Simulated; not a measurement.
The parent structure is Mg₂Si (space group Fm-3m, No. 225; a = 6.365 Å). Axes: x, y, z lie along the cube axes.

Method: PBE (plane waves to 420 eV, PAW, spin-orbit coupling left out).

For the base:

* **Volume per atom**: 21.49 Å³
* **Band gap**: 0.22 eV

The change: biaxial strain −2.29 %, plane normal [111], relaxed out of plane (Cartesian); in-plane vectors clamped, the third vector and the atoms free.

What happens to the energy relative to the base, volume per atom and band gap?

The energy increases by 9.4 meV/atom; the volume per atom falls by 0.755 Å³ to 20.73 Å³; the band gap changes from 0.22 eV to zero.

Whether these cells are dynamically stable was not tested. All final runs are without spin polarisation. Gaps under 0.05 eV, about the width of the smearing, are given as zero. The zero or small gap of Mg2Si can change with the level of theory.

The program is a first-principles code.
